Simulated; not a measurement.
Start from a 12-atom supercell of W in the bcc (W type) structure (space group Im-3m, No. 229) at its relaxed geometry.

```
W
1.0
   -3.18352     3.18352     3.18352
    3.18352    -3.18352     3.18352
    4.77527     4.77527    -1.59176
W
12
Direct
  0.00000   0.00000   0.00000
  0.00000   0.50000   0.00000
  0.50000   0.00000   0.00000
  0.50000   0.50000   0.00000
  0.33333   0.33333   0.33333
  0.16667   0.16667   0.66667
  0.33333   0.83333   0.33333
  0.16667   0.66667   0.66667
  0.83333   0.33333   0.33333
  0.66667   0.16667   0.66667
  0.83333   0.83333   0.33333
  0.66667   0.66667   0.66667
```

Method: PBE, no SOC.

For the base:

The pressure comes out as 0.1 GPa.

Perturbation: one W atom is replaced by As, atoms relaxed at fixed cell, starting from a slightly rattled geometry.

Problem. What does the calculation give for the pressure after the change?

Solution. The pressure decreases by 1.68 GPa, from 0.1 GPa to -1.5 GPa.

Problem. Predict the new largest displacement of a host atom from its site in the perfect cell.

Solution. The largest displacement of a host atom from its site in the perfect cell comes out as 0.03 Å.

The cell is small, so the values are those of an ordered compound at a high defect concentration; dilute-limit values will differ. All final runs are without spin polarisation. The defect cell is not spin-polarised.
